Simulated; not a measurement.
The parent structure is MgI2 in the CdI2 type structure (space group P-3m1, No. 164; a = 4.1244 Å, c = 6.8311 Å; layered, stacked along the Cartesian z axis). Axes: x lies along a and z along c of the hexagonal cell.

The values are results of PBE-D3(BJ), no spin-orbit coupling, not measurements.

It is then changed as follows: the cell is scaled by 0.9950 in all directions; the atoms relax in the strained cell.

Q: Predict the stress tensor and what it implies for the stiffness.

A: Stress of the strained cell less that of the base (GPa, compression positive):
```
   0.36    0.00    0.00
   0.00    0.36    0.00
   0.00    0.00    0.19
```

Then B = −ΔP/(ΔV/V₀) with ΔV/V₀ = -0.0149 gives secant stiffness values (nonlinear terms included at this strain): B (at held cell shape, above the free-shape value) ≈ 20 GPa.

Stability against distortions was not tested.
